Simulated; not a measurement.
This concerns the strain energy of diamond (C), cell A over cell B; both cells are diamond under different strains, and the space groups are those of the strained lattices. The value is E(A) − E(B), in meV per atom.

A: C (Imma), 2 atoms in the cell, strained: lattice held at the given values, k-point mesh 14×14×13 on the run's own vectors.
```yaml
crystal:
  lattice:
    - [2.56794, 0.00000, 0.00000]
    - [1.34654, 2.18659, 0.00000]
    - [1.47168, 0.82206, 2.17181]
  atoms:
    - { symbol: C, position: [0.99995, 0.99995, 0.00005] }
    - { symbol: C, position: [0.25005, 0.25005, 0.24995] }
```

B: C (I4₁/amd), 2 atoms in the cell, strained: lattice held at the given values, k-point mesh 14×14×14 on the run's own vectors.
```
CELL_PARAMETERS angstrom
      2.50459     0.00000     0.00000
      1.25230     2.31245     0.00000
      1.25230     0.95610     2.10554
ATOMIC_POSITIONS crystal
  C  0.00000 0.00000 0.00000
  C  0.25000 0.25000 0.25000
```

Plane-wave PAW calculations with the program, its PAW set soft_1, cutoff 420 eV, 500 eV for r2SCAN. The structures are at rest with PBE, within the held lattices; other levels are single points on them. HSE06 runs on coarser k-point meshes, mended by the PBE difference between the two meshes. Neutral cells; Fermi-Dirac smearing of at most 0.05 eV in the solids, energies taken to zero width. The lattices are those relaxed with PBE or held as stated, so at other levels the solids can be strained, which adds to the spread. A dispersion term (D3(BJ), or D4 for r2SCAN) was computed beside these levels and is taken off wherever the name lacks it. Nuclei at rest; no vibrational terms.

Give the value at the level PBE.

-4 meV/atom for A less B, so C (Imma) (A) lies lower.

List the value at the remaining levels and say how far they part.


| Functional | value (meV/atom) | less PBE |
|---|---|---|
| r2SCAN | -7 | -3 |
| HSE06 | -5 | -1 |

The levels span 3 meV/atom, from r2SCAN (-7) to PBE (-4).
